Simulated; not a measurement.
# How the lattice parameter a of rock-salt GaP (model structure) moves with the method

No measured value is used here.

```tsv
level (code)	value (Å)
LDA	5.049
PBE	…
PBE-D4	5.081
r²SCAN	5.118
HSE06	5.112
```

Q: Fill in the missing entries.

A: 
- PBE, value (Å): 5.158

HSE06: hybrids on metals are sensitive to the k mesh and can open a false gap. K meshes differ between the levels. The program's density-functional and Hartree–Fock values are scalar-relativistic unless marked +SOC, with PAW data made under PBE.

A model structure was made by putting elements into a prototype or built by hand; it is no filed structure, need not be a known phase, and can be a saddle point held by its symmetry.
